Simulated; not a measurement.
# Eu: pressure 7.5 GPa

Consider Eu in the bcc (W type) structure (space group Im-3m, No. 229; a = 4.236 Å; ferromagnetic).

Modification: cell and atoms relaxed at a pressure of 7.5 GPa.

Computed with PBEsol, PAW, 420 eV (no SOC). Γ-centred 15×15×15 mesh, Fermi–Dirac width 0.05 eV.

The volume per atom drops by 9.52 Å³ (38.01 Å³ → 28.49 Å³) and the lattice parameter a falls by 0.388 Å, from 4.236 Å to 3.848 Å. The shortest interatomic distance drops by 0.3360 Å, from 3.669 Å to 3.332 Å and the enthalpy H = E + PV relative to the base's energy is +1.51 eV/atom. The band gap stays zero and the magnetic state stays ferromagnetic. The largest site moment falls by 0.10 μB (6.97 μB → 6.87 μB).

Cost of the whole job for the changed cell (relaxation, final SCF and bands): roughly 24 core-seconds.

Other magnetic orders, which the real material may have, were not ruled out. The state of the 4f shell was not checked for lower solutions. Load acts through the strain it causes; cell and atoms are relaxed under it. Stability against distortions was not tested. No other phases were tried under pressure.
